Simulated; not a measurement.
Step 9 of a relaxation of a melt-quenched model of amorphous Zr₄₀O₇₈. It is a model cell: composition and starting density were chosen by hand, and all elements were melted together.

```
CELL_PARAMETERS angstrom
     11.27244     0.02924     0.11237
      0.02924    11.24773     0.16316
      0.11237     0.16316    11.34700
ATOMIC_POSITIONS crystal
  Zr 0.78045 0.23023 0.62924
  Zr 0.94752 0.60445 0.95765
  Zr 0.17656 0.56210 0.30695
  Zr 0.84165 0.14383 0.33903
  Zr 0.23267 0.44059 0.79901
  Zr 0.99873 0.44038 0.54648
  Zr 0.58573 0.90914 0.31936
  Zr 0.47332 0.13527 0.45086
  Zr 0.44444 0.68946 0.74819
  Zr 0.48590 0.26497 0.68674
  Zr 0.28942 0.16545 0.89523
  Zr 0.67568 0.40358 0.39560
  Zr 0.49414 0.37959 0.95840
  Zr 0.02524 0.12738 0.03875
  Zr 0.85445 0.70592 0.66777
  Zr 0.34689 0.07850 0.17990
  Zr 0.37489 0.48078 0.48304
  Zr 0.48457 0.90825 0.98843
  Zr 0.11672 0.17656 0.67758
  Zr 0.04543 0.87997 0.27209
  Zr 0.18484 0.67907 0.57658
  Zr 0.68719 0.69711 0.94552
  Zr 0.95196 0.34576 0.83654
  Zr 0.15088 0.85584 0.85867
  Zr 0.50216 0.58103 0.23114
  Zr 0.30526 0.94591 0.60478
  Zr 0.80939 0.88860 0.11825
  Zr 0.84435 0.68222 0.34912
  Zr 0.27948 0.65441 0.02177
  Zr 0.13703 0.17953 0.37301
  Zr 0.32729 0.81649 0.30819
  Zr 0.98128 0.95443 0.53829
  Zr 0.61101 0.20840 0.18598
  Zr 0.66771 0.12878 0.90711
  Zr 0.63816 0.95176 0.66568
  Zr 0.69268 0.47254 0.75664
  Zr 0.27819 0.36521 0.14733
  Zr 0.73800 0.45931 0.08890
  Zr 0.87927 0.93295 0.82638
  Zr 0.94284 0.39654 0.25499
  O  0.32723 0.55988 0.64473
  O  0.50524 0.74897 0.32902
  O  0.72987 0.82494 0.79021
  O  0.18509 0.52689 0.12648
  O  0.50451 0.73597 0.90889
  O  0.36318 0.68771 0.17529
  O  0.53774 0.52695 0.41645
  O  0.41404 0.49396 0.07534
  O  0.94188 0.21653 0.70666
  O  0.85434 0.33941 0.44898
  O  0.09630 0.38035 0.69363
  O  0.40164 0.09706 0.61090
  O  0.78326 0.51727 0.28925
  O  0.64905 0.37031 0.59461
  O  0.29323 0.27193 0.73008
  O  0.42409 0.31283 0.51688
  O  0.95553 0.81146 0.42014
  O  0.56183 0.99079 0.84208
  O  0.63273 0.22561 0.38538
  O  0.31808 0.58595 0.86232
  O  0.58683 0.40575 0.22808
  O  0.99000 0.21387 0.25156
  O  0.38121 0.94228 0.43354
  O  0.47401 0.85348 0.66639
  O  0.64032 0.61796 0.12144
  O  0.91586 0.25156 0.99246
  O  0.30321 0.82900 0.95564
  O  0.81222 0.61395 0.81958
  O  0.16095 0.74094 0.26322
  O  0.19485 0.18900 0.09878
  O  0.07106 0.48081 0.88296
  O  0.98994 0.78507 0.77594
  O  0.60938 0.14606 0.62366
  O  0.85546 0.78005 0.97977
  O  0.86310 0.42883 0.67752
  O  0.35089 0.04037 0.00441
  O  0.95944 0.99503 0.15602
  O  0.01893 0.00429 0.70270
  O  0.04335 0.97440 0.93637
  O  0.29763 0.66616 0.42679
  O  0.15727 0.84924 0.51793
  O  0.93237 0.76279 0.19565
  O  0.11009 0.20554 0.87209
  O  0.01988 0.61878 0.61026
  O  0.84437 0.09912 0.51296
  O  0.82729 0.88083 0.61072
  O  0.93087 0.48989 0.10494
  O  0.21170 0.97240 0.25250
  O  0.00737 0.03567 0.37518
  O  0.76546 0.06166 0.75144
  O  0.43123 0.91093 0.17954
  O  0.25665 0.78194 0.70954
  O  0.72206 0.28323 0.80190
  O  0.49381 0.42090 0.77697
  O  0.80862 0.02291 0.97348
  O  0.34189 0.46708 0.30156
  O  0.47775 0.20984 0.86644
  O  0.73395 0.81337 0.28522
  O  0.64240 0.84715 0.05650
  O  0.07604 0.27426 0.50415
  O  0.73172 0.04580 0.24300
  O  0.63255 0.50475 0.93234
  O  0.17064 0.07506 0.53558
  O  0.79721 0.63580 0.51454
  O  0.64901 0.29561 0.02388
  O  0.17926 0.49613 0.48740
  O  0.11181 0.70974 0.97101
  O  0.99738 0.54039 0.36266
  O  0.60842 0.96822 0.48072
  O  0.13618 0.36671 0.27555
  O  0.29600 0.35164 0.94880
  O  0.58043 0.07757 0.05926
  O  0.78337 0.29474 0.22570
  O  0.50395 0.08270 0.28005
  O  0.42831 0.25591 0.12796
  O  0.60271 0.62730 0.70425
  O  0.31264 0.18536 0.33894
  O  0.24297 0.02789 0.77381
```

These are PBE, scalar-relativistic without spin-orbit coupling (plane waves to 420 eV, PAW) values and carry that method's errors. Sampling: the zone centre alone; Fermi-Dirac width 0.02 eV; no spin polarisation.

Q: Give the forces on the atoms.

A: 
```
atom     Fx     Fy     Fz
----  -----  -----  -----
Zr1   -0.06   0.00  -0.20
Zr2    0.15   0.09   0.01
Zr3    0.05  -0.01  -0.03
Zr4   -0.11  -0.02  -0.06
Zr5    0.08   0.02  -0.02
Zr6    0.00   0.07  -0.23
Zr7   -0.11  -0.18  -0.10
Zr8    0.07  -0.12   0.10
Zr9    0.04  -0.08  -0.02
Zr10  -0.02   0.10  -0.01
Zr11   0.08   0.01  -0.08
Zr12  -0.04   0.02   0.26
Zr13  -0.08   0.04  -0.06
Zr14   0.11   0.03   0.18
Zr15   0.06   0.16  -0.16
Zr16   0.01   0.02   0.10
Zr17  -0.10   0.11  -0.13
Zr18  -0.04  -0.05   0.04
Zr19   0.09  -0.06  -0.12
Zr20   0.03  -0.10  -0.01
Zr21  -0.05  -0.13  -0.22
Zr22  -0.09   0.11   0.12
Zr23   0.13  -0.16  -0.07
Zr24   0.16  -0.11  -0.01
Zr25   0.09  -0.14  -0.07
Zr26  -0.05   0.01   0.01
Zr27   0.06  -0.06   0.10
Zr28   0.14  -0.05  -0.10
Zr29   0.00  -0.14   0.15
Zr30  -0.11   0.10  -0.05
Zr31  -0.14  -0.16   0.07
Zr32   0.07  -0.10  -0.03
Zr33  -0.08   0.06   0.04
Zr34  -0.11  -0.08   0.04
Zr35   0.09  -0.01   0.10
Zr36  -0.04  -0.14  -0.17
Zr37  -0.19   0.15   0.16
Zr38   0.09  -0.07   0.08
Zr39   0.04   0.17   0.01
Zr40   0.13  -0.03   0.35
O41    0.04   0.00   0.00
O42    0.11   0.13   0.03
O43   -0.08   0.00  -0.04
O44    0.06   0.09  -0.17
O45    0.01   0.06   0.07
O46   -0.01   0.06   0.00
O47    0.01   0.00   0.04
O48    0.02   0.00   0.02
O49    0.03   0.07   0.23
O50    0.03   0.08  -0.03
O51    0.00  -0.04   0.00
O52   -0.01  -0.01  -0.07
O53   -0.12  -0.01   0.00
O54    0.08   0.13  -0.13
O55   -0.03  -0.01  -0.03
O56    0.08  -0.10  -0.09
O57    0.01   0.04  -0.03
O58    0.02   0.06  -0.04
O59    0.05  -0.11   0.07
O60    0.04   0.03   0.00
O61   -0.06  -0.02  -0.03
O62   -0.03  -0.10  -0.08
O63    0.02   0.03  -0.04
O64   -0.04  -0.01   0.00
O65   -0.09   0.02  -0.06
O66   -0.12   0.16  -0.11
O67   -0.05   0.03   0.01
O68    0.07  -0.21  -0.10
O69   -0.06   0.20   0.04
O70   -0.11  -0.10  -0.05
O71   -0.16  -0.01   0.10
O72   -0.03  -0.07   0.02
O73    0.00  -0.31   0.04
O74   -0.06  -0.03  -0.04
O75    0.00   0.05   0.15
O76    0.02   0.08  -0.02
O77   -0.04   0.02  -0.06
O78   -0.10   0.09   0.10
O79   -0.05   0.00  -0.05
O80    0.14   0.08  -0.05
O81    0.04   0.06   0.05
O82   -0.08   0.12   0.01
O83   -0.06   0.06  -0.03
O84   -0.10  -0.06   0.10
O85   -0.04   0.05   0.06
O86    0.00  -0.06  -0.11
O87   -0.08   0.10  -0.28
O88    0.04  -0.01   0.00
O89    0.03  -0.01   0.03
O90   -0.03   0.05  -0.03
O91    0.08   0.08  -0.05
O92   -0.02   0.03   0.10
O93   -0.10   0.07   0.08
O94    0.02  -0.02   0.06
O95    0.03  -0.06  -0.02
O96    0.08  -0.05   0.06
O97    0.02  -0.11   0.12
O98    0.00   0.05  -0.01
O99    0.07  -0.03  -0.03
O100   0.02  -0.01   0.11
O101   0.05   0.03   0.04
O102   0.02   0.07   0.00
O103   0.03   0.02   0.03
O104   0.04   0.00   0.16
O105   0.03  -0.02   0.03
O106   0.00  -0.07   0.16
O107   0.01   0.09  -0.09
O108  -0.19   0.02   0.04
O109  -0.08   0.19  -0.03
O110   0.02  -0.10   0.00
O111   0.02  -0.03  -0.05
O112   0.06   0.00  -0.09
O113   0.05   0.02  -0.08
O114   0.05   0.06   0.04
O115   0.06  -0.07   0.03
O116  -0.04  -0.05   0.00
O117  -0.03  -0.02  -0.06
O118   0.00  -0.03   0.04
```
(forces in eV/Å)
